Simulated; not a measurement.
Consider a 72-atom cell of Zn(O,S) started in the wurtzite structure, site fractions O 0.361, S 0.639, short-range order 0.00 among the nearest mixed sites of the first mixed sublattice (0 is random, a negative value favours unlike neighbours), space group P1 at the end. Its start:

```xyz
72
Lattice="10.9375 0.0009 -0.0012 -5.4679 9.4695 0.0018 -0.0013 0.0015 11.8820" Properties=species:S:1:pos:R:3 pbc="T T T"
Zn    -0.2273     2.0362     0.2404
Zn     0.1757     2.2541     5.7755
Zn    -1.7989     5.2274     0.3541
Zn    -1.5910     5.3336     5.9793
Zn    -3.6171     8.4071     0.1289
Zn    -3.4400     8.5358     5.6216
Zn     3.6415     2.1263     0.0263
Zn     3.4057     2.2554     5.6898
Zn     1.7872     5.2540     0.1278
Zn     1.7731     5.2481     5.8106
Zn     0.0108     8.3988     0.0205
Zn     0.0183     8.1237     5.7106
Zn     7.4797     2.0222    -0.0865
Zn     7.3584     2.1123     6.1814
Zn     5.4767     5.2325     0.2586
Zn     5.2455     5.1445     5.8271
Zn     3.6266     8.6737     0.1935
Zn     3.4275     8.2985     5.8694
Zn     1.5843     1.2213     3.1286
Zn     1.8003     1.0551     8.8793
Zn    -0.2214     4.0748     3.1589
Zn     0.0101     4.4374     8.6824
Zn    -1.7846     7.0589     3.2064
Zn    -1.8271     7.0994     8.7614
Zn     5.5037     1.0681     3.0260
Zn     5.6619     1.1625     8.7114
Zn     3.8319     4.3722     3.1936
Zn     3.3840     4.3572     8.7470
Zn     2.0767     7.4706     3.1792
Zn     1.8124     7.0877     8.7750
Zn     9.3045     0.9367     2.8421
Zn     8.9538     1.1817     9.1179
Zn     7.2870     4.4363     2.8817
Zn     7.5508     4.1280     8.7079
Zn     5.2559     7.2587     2.7818
Zn     5.4798     7.3683     8.9079
O     -0.0790     2.1515     2.3328
S     -0.0970     2.1886     8.1115
O     -1.8049     5.1804     2.4173
O     -1.7325     5.2039     8.0033
S     -3.6417     8.3961     2.4716
S     -3.5846     8.3841     7.9688
S      3.5822     2.1997     2.3727
S      3.6508     2.1722     8.0217
S      1.7736     5.2404     2.4598
O      1.7291     5.2465     7.9047
S      0.0392     8.3054     2.3793
S      0.0199     8.3488     8.0386
S      7.4025     2.1672     2.2278
O      7.4084     2.1636     8.2278
O      5.4740     5.2818     2.3189
S      5.4986     5.1773     8.1190
O      3.6705     8.4406     2.2515
S      3.5677     8.4777     8.1806
O      1.7825     1.1582     5.1096
S      1.6977     1.0853    11.2220
O      0.0431     4.2692     5.1897
S     -0.0627     4.1655    11.1254
O     -1.7414     7.2432     5.1858
S     -1.8270     7.2613    11.1267
S      5.4298     1.0243     5.3237
S      5.5210     1.0700    11.0393
O      3.4896     4.2647     5.1880
S      3.6475     4.2717    11.0950
O      1.8003     7.2182     5.1815
S      1.9179     7.3951    11.1289
S      9.1744     1.0483     5.1599
O      9.1492     1.0624    11.2280
S      7.3614     4.2709     5.2264
S      7.3497     4.2336    11.1103
S      5.4415     7.3695     5.1089
S      5.3954     7.3897    11.2792
```

The mixing enthalpy is taken against the end members in the wurtzite type (which need not be the stable form of ZnS), relaxed in the same cell and mesh.

The numbers are results of PBE (plane waves to 420 eV, PAW), not measurements. Spin–orbit coupling is left out; PBE gaps are too small against experiment. Its k-point mesh 2×2×2, Fermi–Dirac width 0.01 eV.

| end member | weight | volume per atom (Å³) | PBE gap (eV) |
|---|---|---|---|
| ZnO | 0.361 | 12.33 | 0.74 |
| ZnS | 0.639 | 20.18 | 2.08 |

Q: Predict the alloy's volume, bond lengths, mixing enthalpy and gap.

A: The volume per atom comes out as 17.01 Å³ and the S–Zn bonds (within 1.22 times the sum of covalent radii) is 2.332 Å on average, from 2.267 to 2.443 (92). The O–Zn bonds (within 1.22 times the sum of covalent radii) is 2.069 Å on average, from 2.005 to 2.213 (52). The mixing enthalpy per site of the mixed sublattice comes out as 161 meV and the departure of the mean lattice parameter from Vegard's line is under 0.15 %, inside the noise of the relaxations. The PBE gap over the mesh and listed points off it is 0.83 eV. The gap bowing from this cell (PBE) is 3.3 eV.
